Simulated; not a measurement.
## A slab of composition Te2Mo (6 atoms a cell, 4.1 Å from the lowest to the highest atom), built from the crystal Te2Mo of space group 11, at the in-plane lattice given

Level of theory: PBE (plane waves to 420 eV, PAW).

Slab: 6 atoms; k 5x9x1, smearing 0.1 eV, dipole-corrected; all atoms relaxed; held to the start's symmetry, so lower structures may exist; no spin, no spin-orbit, no U.

End structure:

```yaml
crystal:
  lattice:
    - [6.36161, 0.00000, 0.00000]
    - [0.00000, 3.48040, 0.00000]
    - [0.00000, 0.00000, 21.50000]
  atoms:
    - { symbol: Te, position: [0.07820, 0.75000, 0.37098] }
    - { symbol: Te, position: [0.92028, 0.25000, 0.56344] }
    - { symbol: Te, position: [0.56979, 0.25000, 0.39856] }
    - { symbol: Te, position: [0.42869, 0.75000, 0.53586] }
    - { symbol: Mo, position: [0.81861, 0.75000, 0.47167] }
    - { symbol: Mo, position: [0.17987, 0.25000, 0.46275] }
```

- work function of the top face: 4.56 eV
- energy released by relaxation: 0.006 eV
- cost: very roughly 3 core-minutes
